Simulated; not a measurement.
A computed series for TeO2: response to strain

Consider TeO2 (space group P4_12_12, No. 92, tetragonal within the relaxation's tolerance; a = 4.844 Å, b = 4.847 Å, c = 7.706 Å). Axes: x, y, z lie along a, b, c of the conventional cell.

Strains are applied to the cell and any free atomic positions relax; under biaxial strain the out-of-plane vector relaxes too; under stress the whole cell relaxes.

Method: Kohn–Sham DFT with the r2SCAN functional, run with PAW and 500 eV plane waves, scalar-relativistic without spin-orbit coupling, earlier PAW set.

Notes on the quantities. energy relative to the base: free energy F; pressure: mean of the normal stresses, compression positive.

| variant | energy relative to the base | width of the top valence band | pressure |
|---|---|---|---|
| base | 0 meV/atom | 0.78 eV | 0.00 GPa |
| biaxial strain +1.41 %, plane normal [001], relaxed out of plane | – | 0.85 eV | -0.78 GPa |
| isotropic strain +2.17 % | +6.8 meV/atom | ? | -1.96 GPa |
| uniaxial strain ε_yy = +2.56 % | ? | 0.85 eV | -0.90 GPa |
| uniaxial strain ε_zz = +0.71 % | +0.2 meV/atom | 0.78 eV | ? |
| uniaxial stress, 0.5 GPa compression along x | +0.7 meV/atom | 0.79 eV | – |
| tensor shear ε_xz = −1.53 % | ? | – | -0.02 GPa |

Problem. Complete the table.

Solution. 
- isotropic strain +2.17 %, width of the top valence band: 0.89 eV
- uniaxial strain ε_yy = +2.56 %, energy relative to the base: +1.6 meV/atom
- uniaxial strain ε_zz = +0.71 %, pressure: -0.28 GPa
- tensor shear ε_xz = −1.53 %, energy relative to the base: +1.1 meV/atom

With Te present, leaving out spin-orbit coupling can change the band edges. The levels and masses belong to the bands next to the band gap. Stability under load was not tested beyond the relaxation.
